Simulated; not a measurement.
# A computed series for Au: response to strain

Base system: Au in the fcc (Cu type) structure (space group Fm-3m, No. 225; a = 4.083 Å). Axes: x, y, z lie along the cube axes.

Strains are applied to the cell and any free atomic positions relax; under biaxial strain the out-of-plane vector relaxes too.

Levels (PAW): PBEsol (420 eV, spin-orbit coupling left out); r2SCAN (500 eV, no spin-orbit coupling).

Pressures by level, all at the geometries relaxed with PBEsol:

```csv
case,PBEsol,r2SCAN
base,0.0 GPa,5.1 GPa
"biaxial strain −2.16 %, plane normal [111], relaxed out of plane",3.1 GPa,[?]
"biaxial strain −0.66 %, plane normal [111], relaxed out of plane",0.8 GPa,[?]
uniaxial strain ε_xx = −2.17 %,4.1 GPa,9.4 GPa
uniaxial strain ε_xx = +1.25 %,-2.1 GPa,[?]
"strain tensor (xx, yy, zz, yz, xz, xy) = (+1.57, +0.28, −1.70, −0.16, −1.37, +0.32) %",-0.1 GPa,[?]
```

### Question
Complete the table.

### Answer

- biaxial strain −2.16 %, plane normal [111], relaxed out of plane, r2SCAN: 8.4 GPa
- biaxial strain −0.66 %, plane normal [111], relaxed out of plane, r2SCAN: 5.9 GPa
- uniaxial strain ε_xx = +1.25 %, r2SCAN: 2.9 GPa
- strain tensor (xx, yy, zz, yz, xz, xy) = (+1.57, +0.28, −1.70, −0.16, −1.37, +0.32) %, r2SCAN: 5.0 GPa

Single points use the geometry relaxed with PBEsol. Their cutoffs differ, which shifts pressures a little. Without a gap, meshes like the base's 20×20×20 leave anisotropic stresses uncertain by several tenths of a GPa, and small strain energies with them. Whether these cells are dynamically stable was not tested.
